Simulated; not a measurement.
Surface: wurtzite AlN(10-10), 3x2 cell, 3 double layers, lowest double layer fixed; cell 9.3 x 10.0 Å; about 6 Å thick over the host's atoms, 24 atoms held. Method: PBE-D3(BJ) (plane waves to 420 eV, PAW). Sampling: 1x1x1 k points. The slab states were run without spin polarisation. No spin-orbit coupling. Results hold for this slab, coverage and mesh. Barriers come from a climbing-image nudged elastic band between relaxed ends, or a saddle search from its top (force threshold 0.05 eV/Å), without zero-point or thermal terms. The program's default check of the saddle order raised no doubt, which doesn't prove first order. The ends were relaxed from one prepared geometry each.

Elementary step: the adsorbed fragment of H2Se loses a further H to the second nearest free site, starting from the product of an earlier step (H2Se dissociates at its Se-H bond, Se on Al and H on N (to an N site 1.8 Å from the first)).

Start:

```
atom    x (Å)  y (Å)  z (Å)
------  -----  -----  -----
Al(2)   1.553  2.468  6.454
N(24)   3.131  1.902  7.193
Al(25)  3.120  0.158  6.937
Al(26)  4.688  2.465  6.384
Al(37)  3.217  4.899  7.231
Se(a0)  4.584  4.582  9.355
H(a1)   3.154  7.115  8.202
H(a2)   4.508  3.115  9.141
```

End:

| atom | x (Å) | y (Å) | z (Å) |
|---|---|---|---|
| Al(2) | 1.504 | 2.493 | 6.432 |
| N(24) | 3.125 | 1.846 | 7.226 |
| Al(25) | 3.123 | 0.055 | 6.909 |
| Al(26) | 4.746 | 2.515 | 6.384 |
| Al(37) | 3.244 | 4.933 | 7.302 |
| Se(a0) | 4.505 | 4.434 | 9.267 |
| H(a1) | 3.188 | 7.097 | 8.196 |
| H(a2) | 3.247 | 2.194 | 8.192 |

Give the geometry at the top of the path.


```
atom    x (Å)  y (Å)  z (Å)
------  -----  -----  -----
Al(2)    1.55   2.47   6.46
N(24)    3.16   1.91   7.25
Al(25)   3.13   0.15   6.95
Al(26)   4.71   2.48   6.36
Al(37)   3.20   4.92   7.23
Se(a0)   4.30   4.17   9.25
H(a1)    3.16   7.10   8.21
H(a2)    3.71   2.82   8.40
```
It lies 0.21 eV over the start.
